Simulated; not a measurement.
Take SiC in the wurtzite structure (space group P6_3mc, No. 186; a = 3.076 Å, c = 5.048 Å) as the base.

Now apply this change: every C is replaced by Ge; the structure is relaxed again.

Levels (PAW, earlier PAW set): PBEsol (420 eV, without spin-orbit coupling); r2SCAN (500 eV, spin-orbit coupling left out).

The geometry is relaxed with PBEsol.

| Item | Result |
|---|---|
| PBEsol smallest direct gap | 0.40 eV |
| PBEsol electron mass | 0.11, 1.2, 1.2 mₑ (at M) |
| PBEsol band gap | 0.35 eV |

With r2SCAN at the same geometry, the smallest direct gap grows by 0.39 eV (0.40 eV → 0.79 eV); the electron mass (principal values) goes from 0.11, 1.2, 1.2 mₑ (at M) to 0.11, 1.1, 1.2 mₑ (at M); the band gap rises by 0.307 eV, from 0.35 eV to 0.65 eV.

Single points use the geometry relaxed with PBEsol. Effective masses come from finite differences of ±0.01 Å⁻¹. No phonon test of stability was made. For SiGe in this form, whether it has been made was not checked.
